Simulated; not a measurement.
An input (LDA, no spin-orbit coupling):

Input:
```yaml
crystal:
  lattice:
    - [0, 2.1069444012, 2.1069444012]
    - [2.1069444012, 0, 2.1069444012]
    - [2.1069444012, 2.1069444012, 0]
  atoms:
    - { symbol: Al, position: [0, 0, 0] }
    - { symbol: N, position: [0.25, 0.25, 0.25] }
basis: { ecutwfc: 420, ecutrho_ratio: 4, xc_grid: 2, fft_grid_basis: typed }
kpoints: { mp_grid: { grid: [13, 13, 13] } }
hamiltonian:
  xc: lda
  dispersion: none
  pseudopotentials: { kind: paw }
scf: { occupations: { method: fermi_dirac, width: 0.05 } }
relax: { f_tol: 0.01, max_steps: 60, cell: { stress_tol: 0.02, p_target: 30 } }
output: { forces: true, stress: true }
checkpoint: { write: state.ck, write_every: 1000 }
```

Which symmetry and how many k-points will the program report, and about how many plane waves at Γ?

Space group F-43m (ITA 216) with 24 operations, k-points 84 of 2197, and 339 plane waves at Γ.

The relaxation reaches the pressure set by `p_target`: it ends at 30.00 GPa (compression positive).

Load acts through the strain it causes; cell and atoms are relaxed under it. Whether these cells are dynamically stable was not tested. Tetrahedral semiconductors of this kind turn to denser phases somewhere between about 1 and 50 GPa; those were not computed, so compressed cells here can lie past the real transition. The cell was made from AlN in the zinc blende structure (space group F-43m, No. 216) by this change: pressure 30 GPa. This is not the structure that AlN has at room temperature and ambient pressure.
